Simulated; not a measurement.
Consider GaAs in the zinc blende structure (space group F-43m, No. 216; a = 5.666 Å).

Levels (PAW, earlier PAW set): r2SCAN (500 eV, no SOC); HSE06 (420 eV, no SOC).

Its gap is 0.97 eV with r2SCAN and 1.37 eV with HSE06.

One thing is altered: a hydrostatic pressure of 60 GPa.

With r2SCAN the gap becomes 0.85 eV and is now indirect (Γ to X), while without load it is direct at Γ.

### Question
If the HSE06 correction stayed the same, what would the HSE06 gap be, and what does the HSE06 run give?

### Answer
A rigid correction of +0.40 eV gives 1.25 eV. The HSE06 run gives 1.12 eV, so the correction itself changes by -0.13 eV.

Single points use the geometry relaxed with r2SCAN. The hybrid gap comes from the SCF mesh plus the semilocal run's edge points and a few special points and is an upper bound. Load acts through the strain it causes; cell and atoms are relaxed under it. Whether these cells are dynamically stable was not tested. Measured, GaAs leaves this structure (for a Cmcm phase) near 15 GPa (room temperature; as listed in arXiv:1906.07825).
